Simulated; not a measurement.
Start from CdSe in the zinc blende structure (space group F-43m, No. 216).

```
CELL_PARAMETERS angstrom
      0.00000     3.09822     3.09822
      3.09822     0.00000     3.09822
      3.09822     3.09822     0.00000
ATOMIC_POSITIONS crystal
  Se 0.75000 0.75000 0.75000
  Cd 0.00000 0.00000 0.00000
```

Cartesian axes are those of the cell as printed.

Computed with PBE (PAW; 420 eV plane waves; without spin-orbit coupling), earlier PAW set.

The change: tensor shear ε_xz = −2.31 % (engineering shear γ = -0.0462); the atoms relax in the strained cell.

**Question.** What does the calculation give for the stress after the change?

**Answer.** The stress (xx, yy, zz, yz, xz, xy; compression positive) comes out as (-0.01, -0.03, -0.01, 0.00, 1.00, 0.00) GPa.

**Question.** How does this affect the largest internal atomic displacement?

**Answer.** The largest internal atomic displacement amounts to 0.028 Å.

No phonon test of stability was made.
